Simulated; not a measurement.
Start of a relaxation of Ag-slab on Ti-slab (a run towards one local minimum of the spacing) (facing Ag atop Ti, held by symmetry; layers strained to one cell):

```yaml
crystal:
  lattice:
    - [2.87922, 0.00000, 0.00000]
    - [-1.43961, 2.49348, 0.00000]
    - [0.00000, 0.00000, 34.69400]
  atoms:
    - { symbol: Ti, position: [0.33333, 0.66667, 0.25941] }
    - { symbol: Ti, position: [0.66667, 0.33333, 0.32570] }
    - { symbol: Ti, position: [0.33333, 0.66667, 0.39200] }
    - { symbol: Ti, position: [0.66667, 0.33333, 0.45829] }
    - { symbol: Ag, position: [0.66667, 0.33333, 0.53741] }
    - { symbol: Ag, position: [0.00000, 0.00000, 0.60514] }
    - { symbol: Ag, position: [0.33333, 0.66667, 0.67287] }
    - { symbol: Ag, position: [0.66667, 0.33333, 0.74060] }
```

All values below come from PBE+D3(BJ) (plane waves to 420 eV, PAW). Scalar-relativistic, without spin–orbit coupling; the runs are not spin-polarised. Its k-point mesh 18×18×1, Fermi–Dirac width 0.05 eV. A dipole correction is on.

Held fixed: the whole cell; x and y of atoms 7, 8 are held; free forces relaxed under 0.012 eV/Å.

Problem. What does it relax into, and how much energy is released?

Solution. The energy falls by 0.063 eV, and the end has space group P3m1, which the start had and the run cannot lower; the largest move of an atom within the cell is 0.148 Å (Ti1).

```yaml
crystal:
  lattice:
    - [2.87922, 0.00000, 0.00000]
    - [-1.43961, 2.49348, 0.00000]
    - [0.00000, 0.00000, 34.69400]
  atoms:
    - { symbol: Ti, position: [0.33333, 0.66667, 0.26368] }
    - { symbol: Ti, position: [0.66667, 0.33333, 0.32627] }
    - { symbol: Ti, position: [0.33333, 0.66667, 0.39469] }
    - { symbol: Ti, position: [0.66667, 0.33333, 0.45832] }
    - { symbol: Ag, position: [0.66667, 0.33333, 0.53477] }
    - { symbol: Ag, position: [0.00000, 0.00000, 0.60343] }
    - { symbol: Ag, position: [0.33333, 0.66667, 0.67101] }
    - { symbol: Ag, position: [0.66667, 0.33333, 0.73927] }
```
